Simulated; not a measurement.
**GaSb: pressure 0.7 GPa**

The reference is GaSb in the zinc blende structure (space group F-43m, No. 216; a = 6.1335 Å).

It is then changed as follows: cell and atoms relaxed at a pressure of 0.7 GPa.

Computed with r2SCAN, no SOC, earlier PAW set. k-mesh 13×13×13 (Γ-centred); smearing 0.05 eV (Fermi–Dirac).

| quantity | base | changed | shift |
|---|---|---|---|
| volume per atom | 28.84 Å³ | 28.48 Å³ | -0.36 Å³ |
| density | 5.51 g/cm³ | 5.58 g/cm³ | +0.07 g/cm³ |
| shortest interatomic distance | 2.656 Å | 2.645 Å | -0.011 Å |
| enthalpy H = E + PV relative to the base's energy | – | +0.13 eV/atom | – |
| band gap | 0.41 eV | 0.51 eV | +0.10 eV |
| gap character | direct at Γ | direct at Γ | – |
| width of the top valence band | 3.21 eV | 3.27 eV | +0.06 eV |
| electron mass (principal values) | 0.023 mₑ (at Γ) | 0.028 mₑ (at Γ) | – |
| hole mass (degenerate bands, along [100]) | 0.023, 0.26, 0.26 mₑ (at Γ) | 0.027, 0.26, 0.26 mₑ (at Γ) | – |
| valley order (the lowest conduction-band minima on the path, energy above the VBM, named in the base's zone) | Γ 0.41 eV; L along ⟨111⟩ 0.68 eV; a point along ⟨100⟩, about 0.9 Å⁻¹ from Γ 1.10 eV | Γ 0.51 eV; L along ⟨111⟩ 0.71 eV; a point along ⟨100⟩, about 0.9 Å⁻¹ from Γ 1.09 eV | – |

With Sb present, leaving out spin-orbit coupling can change the band edges. Load acts through the strain it causes; cell and atoms are relaxed under it. Masses are band curvatures over ±0.01 Å⁻¹ around the edge. One number stands for values within 4 % of each other. Whether these cells are dynamically stable was not tested.
